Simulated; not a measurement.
Starting structure for the (110) surface of beta Mo2N in its 1x1 cell (cut with top plane 2 Mo + N, bottom plane 2 Mo + N), outermost plane spacing 1.50 Å in the ideal cut.

```xyz
24
Lattice="5.0163 0.0000 0.0000 1.4097 4.8142 0.0000 0.0000 0.0000 27.0000" Properties=species:S:1:pos:R:3 pbc="T T T"
Mo     2.3802     3.6622     8.2366
Mo     4.0458     1.1520     8.2366
N      0.7048     2.4071     8.2366
Mo     4.7507     3.5591     9.7404
Mo     1.6753     1.2551     9.7404
N      0.0000     0.0000     9.7404
Mo     4.1835     1.2551    11.2443
Mo     2.2425     3.5591    11.2443
N      2.5082     0.0000    11.2443
Mo     1.5377     1.1520    12.7481
Mo     4.8883     3.6622    12.7481
N      3.2130     2.4071    12.7481
Mo     2.3802     3.6622    14.2519
Mo     4.0458     1.1520    14.2519
N      0.7048     2.4071    14.2519
Mo     4.7507     3.5591    15.7557
Mo     1.6753     1.2551    15.7557
N      0.0000     0.0000    15.7557
Mo     4.1835     1.2551    17.2596
Mo     2.2425     3.5591    17.2596
N      2.5082     0.0000    17.2596
Mo     1.5377     1.1520    18.7634
Mo     4.8883     3.6622    18.7634
N      3.2130     2.4071    18.7634
```

Computed with PBE (plane waves to 420 eV, PAW).

Set-up: 24 atoms, Mo16N8, 10.5 Å thick at the start; mesh 8x8x1; 0.1 eV smearing; dipole correction on; all atoms relaxed; start symmetry kept, larger cells not searched; no spin, no spin-orbit, no U.

### Question
Which atoms move most when this structure relaxes, how far, and what energy is gained?

### Answer
the energy falls by 2.27 eV. Moves over a fifth of the largest (Å, atoms counted from 1):

```tsv
atom	Δx	Δy	Δz
Mo1	-0.16	-0.17	0.17
Mo2	0.16	0.17	0.17
Mo22	0.16	0.17	-0.17
Mo23	-0.16	-0.17	-0.17
N3	0.00	0.00	-0.22
N24	0.00	0.00	0.22
```

Path of the relaxation:

```csv
step,E − E_final (eV),largest force component (eV/Å)
1,2.271,2.045
2,0.657,1.167
3,0.294,0.659
4,0.126,0.425
5,0.052,0.349
6,0.018,0.182
7,0.000,0.029
8,0.000,0.013
```
